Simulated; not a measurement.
**(GaAs)1/(InAs)9 zinc blende (110) superlattice on GaAs (the substrate's cell is 0.1 % off cubic on its mesh, so the two in-plane strains differ)**

A (110) superlattice of 1 layers of GaAs and 9 of InAs (both in the zinc blende type), in-plane lattice that of GaAs; the cell holds Ga1As10In9; the substrate's cell, relaxed on its own mesh, departs from cubic by 0.1 %.

These are PBE (plane waves to 420 eV, PAW) values and carry that method's errors. Scalar-relativistic, without spin–orbit coupling; PBE gaps are too small against experiment. Its k-point mesh 8×6×2, Fermi–Dirac width 0.01 eV.

| Property | Value |
|---|---|
| period | 22.92 Å |
| in-plane lattice vector | 4.064 Å |
| strain of bulk InAs held on this lattice, in plane and along the normal | -7.10 and -7.20 %, then +6.36 % |
| PBE gap of the superlattice over the mesh and listed points off it | closed, bands overlapping by 0.1 eV, a closing that PBE's small gaps can cause |

```yaml
crystal:
  lattice:
    - [4.06417, 0.00000, 0.00000]
    - [0.00000, 5.74176, 0.00000]
    - [0.00000, 0.00000, 22.91721]
  atoms:
    - { symbol: Ga, position: [0.00000, 0.98690, 0.00000] }
    - { symbol: As, position: [0.50000, 0.22514, 0.00000] }
    - { symbol: In, position: [0.50000, 0.48589, 0.09498] }
    - { symbol: As, position: [0.00000, 0.76530, 0.09278] }
    - { symbol: In, position: [0.00000, 0.98772, 0.19468] }
    - { symbol: As, position: [0.50000, 0.26655, 0.19641] }
    - { symbol: In, position: [0.50000, 0.48894, 0.29752] }
    - { symbol: As, position: [0.00000, 0.76729, 0.29664] }
    - { symbol: In, position: [0.00000, 0.98808, 0.39833] }
    - { symbol: As, position: [0.50000, 0.26640, 0.39872] }
    - { symbol: In, position: [0.50000, 0.48867, 0.50000] }
    - { symbol: As, position: [0.00000, 0.76698, 0.50000] }
    - { symbol: In, position: [0.00000, 0.98808, 0.60167] }
    - { symbol: As, position: [0.50000, 0.26640, 0.60128] }
    - { symbol: In, position: [0.50000, 0.48894, 0.70248] }
    - { symbol: As, position: [0.00000, 0.76729, 0.70336] }
    - { symbol: In, position: [0.00000, 0.98772, 0.80532] }
    - { symbol: As, position: [0.50000, 0.26655, 0.80359] }
    - { symbol: In, position: [0.50000, 0.48589, 0.90502] }
    - { symbol: As, position: [0.00000, 0.76530, 0.90722] }
```
